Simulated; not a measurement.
Starting structure for the (111)A surface of zinc-blende AlSb, Al-terminated, 2x2 with 3 Cl on 4 top atoms (bottom of the slab: 3 H on 4 bottom sites).

```xyz
38
Lattice="8.8033 0.0000 0.0000 -4.4017 7.6239 0.0000 0.0000 0.0000 32.0000" Properties=species:S:1:pos:R:3 pbc="T T T"
Sb     0.0000     0.0000     9.9248
Sb     4.4017     0.0000     9.9248
Sb    -2.2008     3.8120     9.9248
Sb     2.2008     3.8120     9.9248
Al     2.2008     1.2707    10.8233
Al     6.6025     1.2707    10.8233
Al     0.0000     5.0826    10.8233
Al     4.4017     5.0826    10.8233
Sb     2.2008     1.2707    13.5188
Sb     6.6025     1.2707    13.5188
Sb     0.0000     5.0826    13.5188
Sb     4.4017     5.0826    13.5188
Al     0.0000     2.5413    14.4173
Al     4.4017     2.5413    14.4173
Al    -2.2008     6.3533    14.4173
Al     2.2008     6.3533    14.4173
Sb     0.0000     2.5413    17.1127
Sb     4.4017     2.5413    17.1127
Sb    -2.2008     6.3533    17.1127
Sb     2.2008     6.3533    17.1127
Al     0.0000     0.0000    18.0112
Al     4.4017     0.0000    18.0112
Al    -2.2008     3.8120    18.0112
Al     2.2008     3.8120    18.0112
Sb     0.0000     0.0000    20.7067
Sb     4.4017     0.0000    20.7067
Sb    -2.2008     3.8120    20.7067
Sb     2.2008     3.8120    20.7067
Al     2.2008     1.2707    21.6052
Al     6.6025     1.2707    21.6052
Al     0.0000     5.0826    21.6052
Al     4.4017     5.0826    21.6052
H      0.0000     0.0000     8.1648
H      4.4017     0.0000     8.1648
H     -2.2008     3.8120     8.1648
Cl     2.2008     1.2707    23.8352
Cl     6.6025     1.2707    23.8352
Cl     0.0000     5.0826    23.8352
```

These are PBE (plane waves to 420 eV, PAW) values and carry that method's errors.

Model: 38-atom slab, 15.7 Å thick at the start with caps and adatoms, 3x3x1 mesh, Fermi-Dirac 0.025 eV, dipole correction, 8 atoms held, the rest relaxed; start symmetry kept, larger cells not searched; no spin, no spin-orbit, no U. Held atoms (counted from 1): 9, 10, 11, 12, 13, 14, 15, 16.

Task: Which atoms move most when this structure relaxes, how far, and what energy is gained?

Result: the energy falls by 1.10 eV. It is one candidate, not shown to be the stable structure of the face. Moves over a fifth of the largest (Å, atoms counted from 1):

| atom | Δx | Δy | Δz |
|---|---|---|---|
| Al32 | 0.00 | 0.00 | -0.57 |
| Sb4 | 0.00 | 0.00 | -0.41 |
| H33 | -0.02 | 0.01 | 0.24 |
| H34 | 0.02 | 0.01 | 0.24 |
| H35 | 0.00 | -0.02 | 0.24 |
| Sb2 | -0.04 | -0.02 | 0.19 |
| Al5 | 0.00 | 0.20 | 0.00 |
| Al7 | 0.18 | -0.10 | 0.00 |
| Al8 | -0.18 | -0.10 | 0.00 |
| Sb1 | 0.04 | -0.02 | 0.19 |
| Sb3 | 0.00 | 0.04 | 0.19 |

Path of the relaxation:

```
step  E − E_final (eV)
----  ----------------
1                1.098
2                0.366
3                0.070
4                0.002
5                0.000
```
